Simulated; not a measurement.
# Defect calculation: H interstitial in bcc W

Calculation: PBE, PAW (plane waves to 420 eV). Cell and caveats: 54-site cell; 4×4×4 shifted k-points; start: octahedral site; no spin–orbit coupling; one cell size only; the relaxation kept the symmetry of the starting site.

Neighbours after relaxation, in Å: of the H atom: W 1.75, W 1.75, W 2.26, W 2.26, W 2.26, W 2.26.

Formation energies E_f are those of the neutral cell. Chemical conditions: host crystal and elements as references (Δμ(H) = 0.00 eV; H taken from its element, since no compound that bounds it was computed at this level; only phases computed here count, gases as isolated molecules at 0 K). Reference phases: H: H2 molecule in a box.

The name describes the start; the neighbours show where the added atom ended.

```tsv
charge	moment (μB)	point group	largest move off a lattice site (Å)	E_f, host crystal and elements as references (eV)
0	not spin-polarised	D4h	0.16	1.30
```

Point groups are those of the whole cell at tolerances of 0.03 and 0.1 Å ("near" where only the looser one holds); none is given for unsettled states.

Not the lowest form: the same atoms on another site or from another start ended lower, by 0.40 eV at charge 0. The formation energy above is that of this configuration alone.
